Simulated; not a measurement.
Consider GaAg in the CsCl type structure (space group Pm-3m, No. 221; relaxed with 0.1 eV smearing).

```xyz
2
Lattice="3.2317 0.0000 0.0000 0.0000 3.2317 0.0000 0.0000 0.0000 3.2317" Properties=species:S:1:pos:R:3 pbc="T T T"
Ga     1.6159     1.6159     1.6159
Ag     0.0000     0.0000     0.0000
```

Method: PBEsol, PAW, cutoff 420 eV, spin-orbit coupling left out.

Before the change:

| Item | Value |
|---|---|
| Pressure | 0.0 GPa |
| Band gap | zero |

One thing is altered: the cell is scaled by 0.9948 in all directions, atoms relaxed at fixed cell.

Question: Estimate the effect on the pressure.

Answer: The pressure goes from zero to 1.4 GPa.

Question: Predict the new energy relative to the base.

Answer: The energy grows by 1.1 meV/atom.

Question: How does this affect the band gap?

Answer: The band gap stays zero.

The cells carry an imposed strain or load. No phonon test of stability was made.
